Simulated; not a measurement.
**Formation energy of TaNO (P2₁/c) from the elements: levels of theory**

Consider the formation energy of TaNO (P2₁/c) from the elements. Reaction: Ta (bcc) + 1/2 O2 (gas) + 1/2 N2 (gas) → TaNO (P2₁/c). A negative value means that the right-hand side lies lower. The value is per atom of the solid.

TaNO (P2₁/c), 12 atoms in the cell. Conventional cell: a = 5.004 Å, b = 5.062 Å, c = 5.222 Å, α = γ = 90.00°, β = 99.72°.

The program with PAW potentials; structures come from PBE relaxations, nuclei static, no net charge. The program runs with its default PAW set. Other levels take these structures, unless marked own geometry. The lattices are those relaxed with PBE, so at other levels the solids can be strained, which adds to the spread. A dispersion term (D3(BJ), or D4 for r2SCAN) was computed beside these levels and is taken off wherever the name lacks it. Spin-orbit coupling is left out.

| Functional | value (eV/atom) |
|---|---|
| LDA | ___ |
| PBEsol | -2.04 |
| r2SCAN+D4 | -2.23 |
| r2SCAN (own geometry) | ___ |

Task: Some entries are withheld; supply them.

Result: 
- LDA, value (eV/atom): -2.30
- r2SCAN (own geometry), value (eV/atom): -2.18

The levels span 0.26 eV/atom, from LDA (-2.30) to PBEsol (-2.04).

Rough cost of one single point on TaNO (P2₁/c), against PBEsol's on the same shared machine and with each level's own mesh and cutoff: r2SCAN within a factor of 2.
